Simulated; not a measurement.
## Input and output of a self-consistent single point for Mn3Ge (P4mm, 4 atoms in the cell) (unnamed code)

Method of the run: LDA (PW92), default PAW files made with PBE (plane waves; the unnamed code).

Input:

Unnamed-code input:
```yaml
# Mn3Ge
crystal:
  lattice:
    - [3.64054600, 0.00000000, 0.00000000]
    - [0.00000000, 3.64054600, 0.00000000]
    - [0.00000000, 0.00000000, 3.64054600]
  atoms:
    - { symbol: Mn, position: [0.01373400, 0.50000000, 0.50000000], spin: 4.0 }
    - { symbol: Mn, position: [0.50000000, 0.00000000, 0.50000000], spin: 4.0 }
    - { symbol: Mn, position: [0.50000000, 0.50000000, 0.00000000], spin: 4.0 }
    - { symbol: Ge, position: [0.00000000, 0.00000000, 0.00000000] }
basis:
  ecutwfc: 420.0
kpoints:
  mp_grid:
    grid: [7, 7, 7]
hamiltonian:
  xc: lda
  pseudopotentials:
    kind: paw
magnetization:
  spin_polarized: true
scf:
  occupations:
    method: fermi_dirac
    width: 0.1
output:
  forces: true
  eigenvalues: true
  stress: true
```

Log, with long lists cut:

```
WARN dft: RAYON_NUM_THREADS=1 ignored (pool sized by the plan → 1); use --threads N
Pseudopotentials: kind: paw
Pseudopotential: Mn, paw, valence charge 15
Pseudopotential: Ge, paw, valence charge 14
Crystal: 4 atoms, lattice volume = 48.250 Å³
Basis set: ecut = 420 eV, 949 PW (Γ)
Bands: 43, of which v1, the nominal top of the filled ones, is band 30 counted from 1 (29 counted from 0)
Symmetry: 8 space group operations
Space group: P4mm (ITA 99), of the structure as read, at distance tolerance 3.6e-5 Å
Magnetic group: BNS 99.163 (UNI 823), of the structure as read, at distance tolerance 3.6e-5 Å
k-points: 40 of 343 (time reversal used)
PAW frozen core: Mn, regenerated for the run's functional, and the local potential with it
PAW frozen core: Ge, regenerated for the run's functional, and the local potential with it
Initial density: superposition of atomic densities (chi_scale 0.1, normalization cell)
Starting moments: Σ|m| = 12 μB on 3 of 4 sites
Initial wavefunctions: pseudopotential atomic-orbital guess
Eigensolver: davidson
Functional: x = slater, c = lda
SCF iter   1: F=—  HF=-15742.478933 eV  |F-HF|=—  |Δ(HF+E_count)|=         —  Δρ=2.53e-1 (↑2.53e-1 ↓1.50e-1)  dr2=5.09e0  dr2_m=1.76e1  M=4.872 μB ∫|m|=5.007 μB  β_m=0.30  ethr=3.10e-3  ⟨swp⟩=5.7  Hψ=11367  notcnv=0  defer=21
Mixer restart at iter 1: flushing history
all-band conjugate gradients solve this SCF's bands
preconditioner: auto → Kerker (q_TF=auto, 2.821 Å⁻¹)
spin=Collinear: Kerker preconditioning applied to the charge; magnetization (m = ρ↑ − ρ↓) channel mixes plain (no charge-response kernel on spin).
SCF iter   2: F=—  HF=-15738.425531 eV  |F-HF|=—  |Δ(HF+E_count)|=    4.05e0  Δρ=1.33e-1 (↑1.33e-1 ↓1.11e-1)  dr2=6.35e-1  dr2_m=6.45e0  M=5.351 μB ∫|m|=5.512 μB  β_m=0.49  ethr=3.10e-3  ⟨swp⟩=2.7  Hψ=6080  notcnv=0  defer=192
SCF iter   3: F=—  HF=-15739.153014 eV  |F-HF|=—  |Δ(HF+E_count)|=   7.27e-1  Δρ=4.19e-2 (↑3.59e-2 ↓4.19e-2)  dr2=2.43e-1  dr2_m=6.47e-1  M=5.271 μB ∫|m|=5.450 μB  β_m=0.64  ethr=1.08e-3  ⟨swp⟩=2.9  Hψ=5477  notcnv=0  defer=192
SCF iter   4: F=—  HF=-15739.543844 eV  |F-HF|=—  |Δ(HF+E_count)|=         —  Δρ=8.70e-3 (↑8.70e-3 ↓7.92e-3)  dr2=1.99e-1  dr2_m=6.03e-4  M=5.123 μB ∫|m|=5.320 μB  β_m=0.64  ethr=4.13e-4  ⟨swp⟩=2.5  Hψ=5471  notcnv=0  defer=171
Mixer restart at iter 4: flushing history
SCF iter   5: F=—  HF=-15739.506130 eV  |F-HF|=—  |Δ(HF+E_count)|=   3.77e-2  Δρ=5.93e-3 (↑5.93e-3 ↓4.28e-3)  dr2=2.89e-2  dr2_m=6.68e-3  M=5.030 μB ∫|m|=5.216 μB  β_m=0.69  ethr=3.37e-4  ⟨swp⟩=2.0  Hψ=4888  notcnv=0  defer=169
SCF iter   6: F=—  HF=-15739.494115 eV  |F-HF|=—  |Δ(HF+E_count)|=   1.20e-2  Δρ=2.02e-3 (↑1.59e-3 ↓2.02e-3)  dr2=1.30e-2  dr2_m=1.05e-4  M=5.049 μB ∫|m|=5.235 μB  β_m=0.75  ethr=4.89e-5  ⟨swp⟩=2.6  Hψ=6432  notcnv=0  defer=171
SCF iter   7: F=—  HF=-15739.492735 eV  |F-HF|=—  |Δ(HF+E_count)|=   1.38e-3  Δρ=2.53e-3 (↑2.53e-3 ↓1.05e-3)  dr2=3.97e-3  dr2_m=2.82e-4  M=5.019 μB ∫|m|=5.199 μB  β_m=0.87  ethr=2.20e-5  ⟨swp⟩=2.0  Hψ=4837  notcnv=0  defer=172
SCF iter   8: F=—  HF=-15739.493596 eV  |F-HF|=—  |Δ(HF+E_count)|=   8.61e-4  Δρ=4.48e-4 (↑4.48e-4 ↓1.85e-4)  dr2=1.32e-4  dr2_m=1.24e-5  M=5.035 μB ∫|m|=5.216 μB  β_m=0.76  ethr=6.73e-6  ⟨swp⟩=2.0  Hψ=4471  notcnv=0  defer=172
SCF iter   9: F=—  HF=-15739.493665 eV  |F-HF|=—  |Δ(HF+E_count)|=   6.88e-5  Δρ=1.97e-4 (↑1.97e-4 ↓7.55e-5)  dr2=2.30e-5  dr2_m=3.01e-6  M=5.037 μB ∫|m|=5.218 μB  β_m=0.69  ethr=2.24e-7  ⟨swp⟩=2.0  Hψ=4877  notcnv=0  defer=172
SCF iter  10: F=—  HF=-15739.493677 eV  |F-HF|=—  |Δ(HF+E_count)|=   1.24e-5  Δρ=8.15e-5 (↑8.15e-5 ↓5.02e-5)  dr2=6.79e-6  dr2_m=2.22e-7  M=5.037 μB ∫|m|=5.218 μB  β_m=0.65  ethr=3.90e-8  ⟨swp⟩=2.4  Hψ=4857  notcnv=0  defer=172
SCF iter  11: F=—  HF=-15739.493680 eV  |F-HF|=—  |Δ(HF+E_count)|=   2.16e-6  Δρ=4.10e-5 (↑4.10e-5 ↓2.39e-5)  dr2=2.08e-6  dr2_m=7.66e-8  M=5.037 μB ∫|m|=5.218 μB  β_m=0.78  ethr=1.15e-8  ⟨swp⟩=2.0  Hψ=4741  notcnv=0  defer=172
SCF iter  12: F=—  HF=-15739.493680 eV  |F-HF|=—  |Δ(HF+E_count)|=   2.68e-7  Δρ=9.21e-6 (↑9.21e-6 ↓5.05e-6)  dr2=3.97e-8  dr2_m=1.22e-8  M=5.037 μB ∫|m|=5.218 μB  β_m=0.89  ethr=3.52e-9  ⟨swp⟩=2.0  Hψ=4381  notcnv=0  defer=172
SCF iter  13: F=—  HF=-15739.493680 eV  |F-HF|=—  |Δ(HF+E_count)|=   5.87e-9  Δρ=2.88e-6 (↑2.88e-6 ↓2.43e-6)  dr2=1.54e-8  dr2_m=1.03e-10  M=5.037 μB ∫|m|=5.218 μB  β_m=0.94  ethr=6.73e-11  ⟨swp⟩=2.0  Hψ=4468  notcnv=0  defer=172
SCF iter  14: F=-15739.493680 eV  HF=-15739.493680 eV  |F-HF|=1.45e-8  |Δ(HF+E_count)|=   1.01e-8  Δρ=3.66e-6 (↑3.66e-6 ↓2.40e-6)  dr2=1.67e-8  dr2_m=2.10e-10  M=5.037 μB ∫|m|=5.218 μB  ethr=2.61e-11  ⟨swp⟩=7.2  Hψ=12618  notcnv=0
SCF 1 converged in 14 iterations: F = -15739.493680 eV  dr2 = 1.67e-8
WARN: an SCF from ferrimagnetic starting moments (-4.00, 4.00, 4.00, 0.00 Bohr magnetons, atom by atom) was not made, by what the run has read of turns of its …
SCF converged after 14 iterations
Magnetization: 5.0374 μB (32.0187 up, 26.9813 down)
Absolute magnetization: 5.2189 μB (∫|ρ↑−ρ↓|, with the PAW one-centre terms)
Spin contamination: 0.0511 ħ² per cell (⟨S²⟩ above its minimum at these occupations)
Per-site moments (μB) at R_I (Å): [(1.6316950327129986, 1.0473977659489275), (1.6504095162546792, 1.0473977659489275), (1.6504095162546777, 1.0473977659489275), (-0.06678830878443676, 1.0618800900763938)]
Free energy (F): -15739.493680 eV
Harris-Foulkes:  -15739.493680 eV  (|F-HF|=1.45e-8)
Internal energy: -15739.330359 eV  (E = F + TS)
E sigma→0 (E₀):  -15739.412019 eV
Entropy (-TS):   -0.163321 eV (-40.830 meV/atom)
Fermi energy:    17.673207 eV
--- Per-component energies (eV) ---
  E_band       = -590.512852
  E_kinetic    = 1038.542554
  E_local      = -6851.020857  (includes V_loc(G=0)·N_el)
  E_nonlocal   = 1157.977771
  E_hartree    = 2893.090048
  E_xc         = -419.155887
  E_vxc        = -507.942452  (∫ρ·V_xc dr)
  E_paw        = -5668.676626  (= ΣΔE_a)
  E_vpaw       = -1214.240007  (= ΣTr[D̂ρ^β])
  E_aug_tail   = 0.000146  (compensation charges beyond the density's cutoff)
  E_ewald      = -7893.147693
  E_core_change = 3.060185  (= ΣΔE_core)
  E_smearing   = -0.163321  (= −TS)
  E_closure    = -0.000000  (closes the sum)
  Σ components = -15739.493680   (vs F -15739.493680, Δ=0.00e0)
--- Forces (eV/Å), atoms counted from 1 ---
  atom   1  Mn    -0.25932491     0.00000000     0.00000000
  atom   2  Mn     0.14714085     0.00000000     0.00000000
  atom   3  Mn     0.14714085     0.00000000     0.00000000
  atom   4  Ge    -0.03495458     0.00000000     0.00000000
  max |Σ_I F_I| component: 2.21e-6 eV/Å
--- Stress (GPa, compression-positive) ---
      -14.516541      -0.000000       0.000000
       -0.000000     -14.425878       0.000000
        0.000000       0.000000     -14.425878
  P = ⅓ Tr σ = -14.4561 GPa (-144.561 kbar)
  The stress holds the Pulay correction. Without it, at fixed plane waves, as pw.x and ABINIT print it: P = -14.5225 GPa
--- Band table (eV; the first three rows and the last of 80) ---
  k-point 0 ↑: bands = ["-61.4027", "-61.3040", "-61.2984", "-30.6478", "-30.6476", "-30.6476", "-30.4706", "-30.4658", "-30.4658", "-30.2608", "-30.2608", "-30.2582", "-6.6594", "-6.6592", "-6.6553", "-6.6553", "-6.6550", "5.8558", "12.6372", [...]
  k-point 1 ↑: bands = ["-61.3982", "-61.3078", "-61.2990", "-30.6381", "-30.6374", "-30.6330", "-30.4762", "-30.4694", "-30.4645", "-30.2802", "-30.2676", "-30.2633", "-6.6583", "-6.6553", "-6.6552", "-6.6546", "-6.6542", "6.0713", "12.7192", [...]
  k-point 2 ↑: bands = ["-61.3860", "-61.3194", "-61.2994", "-30.6126", "-30.6109", "-30.5936", "-30.4883", "-30.4807", "-30.4645", "-30.3273", "-30.2833", "-30.2786", "-6.6559", "-6.6547", "-6.6529", "-6.6525", "-6.6465", "6.6680", "12.0773", [...]
  k-point 39 ↓: bands = ["-59.5760", "-59.5639", "-59.5612", "-29.0372", "-28.9278", "-28.9264", "-28.9195", "-28.6074", "-28.6058", "-28.6000", "-28.5682", "-28.5602", "-6.6728", "-6.6728", "-6.6725", "-6.6450", "-6.6447", "8.7214", "13.6674", [...]
```

The run converged in 14 iterations.

The starting cell comes from a database of computed structures (which also holds hypothetical and non-ambient phases and stackings), without a prior relaxation at this level. Its lattice was rescaled by up to half a per cent. One atom was moved a little off its site on purpose. The magnetic order is the one reached from the typed start; others were not searched systematically. The program warned that, by what it read of turns of the moments, another magnetic order lies lower. With a pressure of about -14 GPa the cell is away from its equilibrium volume at this level. The unnamed code's pressure includes its estimate of the finite-basis (Pulay) stress.
